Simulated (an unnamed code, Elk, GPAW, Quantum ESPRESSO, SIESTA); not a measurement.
# MoS2 (P1, 6 atoms in the cell) computed with different codes at matched settings

Self-consistent single point.

```
CELL_PARAMETERS angstrom
      1.58000    -2.73664     0.00000
      1.58000     2.73664     0.00000
      0.00000     0.00000    12.30000
ATOMIC_POSITIONS crystal
  Mo 0.34278 0.69003 0.25370
  Mo 0.68232 0.34802 0.75017
  S  0.32003 0.66854 0.87488
  S  0.66878 0.31721 0.37656
  S  0.66217 0.33168 0.12156
  S  0.32392 0.64451 0.62313
```

Shared settings, as the unnamed code writes them: kpoints.mp_grid.grid = 3 3 1; scf.occupations.method = fermi_dirac; scf.occupations.width = 0.01 eV. Potentials and cutoffs stand in the table.

```
code                                                                                                                                model  pressure (GPa)  largest force (eV/Å)  gap on the mesh (eV)       cutoff
----------------  -----------------------------------------------------------------------------------------------------------------------  --------------  --------------------  --------------------  -----------
SIESTA            GGA PBE, numerical atomic orbitals TZP, PseudoDojo PBE standard norm-conserving potentials (rewritten from UPF to PSML)            5.95                 2.882                 1.069  grid 350 Ry
Quantum ESPRESSO                                                          PBE, PseudoDojo standard norm-conserving (PBE) pseudopotentials            4.41                 2.779                 1.047        80 Ry
Elk                                        PBE, all-electron FP-LAPW, Elk's shipped species files, APW+lo basis with extra local orbitals               –                     –                 1.041   rgkmax 7.5
GPAW                                                                                         PBE, GPAW PAW datasets PBE (gpaw-data 1.0.1)            4.28                 2.777                 1.030       600 eV
unnamed                                                                                                            PBE, default PAW files            4.32                 2.772                 1.044       420 eV
```

Size of the force on each atom (eV/Å): Sizes of forces hide their directions.

```
code                Mo1    Mo2     S3     S4     S5     S6
----------------  -----  -----  -----  -----  -----  -----
SIESTA            2.882  1.947  1.218  1.846  1.055  1.110
Quantum ESPRESSO  2.779  1.893  1.037  1.622  1.235  1.044
GPAW              2.777  1.887  1.033  1.618  1.234  1.040
unnamed           2.772  1.888  1.030  1.612  1.241  1.042
```

A dash marks a value that a program does not give, or that is left out as unsure.

Gaps are read on the mesh. Another mesh or the band path gives a smaller gap, so these values are not converged in the mesh.

The spread over the programs that give each value: pressure within 1.67 GPa; largest force within 0.110 eV/Å; gap on the mesh within 0.039 eV.

SIESTA uses small atom-centred bases, whose incompleteness enters pressures, forces and empty levels differently from a plane-wave cutoff. Elk treats all electrons, but the usual bases taken here (sphere radii, linearisation, local orbitals, empty states) were not tested for convergence, so the values are no reference for the others. The unnamed code's pressure is given at a fixed set of plane waves, as the other plane-wave codes print theirs. In the pressure, SIESTA (by 1.63) lies more than 1 GPa from the median of the plane-wave programs. In the force vectors, SIESTA (by 0.329) lies more than 0.08 eV/Å from the median of the plane-wave programs.

On the base mesh (5 5 1) the same programs gave: the unnamed code pressure 4.42 GPa, gap on the mesh 0.881 eV; Quantum ESPRESSO pressure 4.50 GPa, gap on the mesh 0.885 eV; GPAW pressure 4.38 GPa, gap on the mesh 0.877 eV; Elk gap on the mesh 0.881 eV; SIESTA pressure 5.97 GPa, gap on the mesh 0.926 eV.

The values differ from the base mesh's, so the mesh still matters here: the table compares the programs at equal settings.

The starting cell has typed, rounded lattice constants, without a prior relaxation at this level. Its atoms were displaced at random from the sites of space group no. 194.

Left out of this page: CP2K (on another mesh).

Keys are those of the unnamed code.
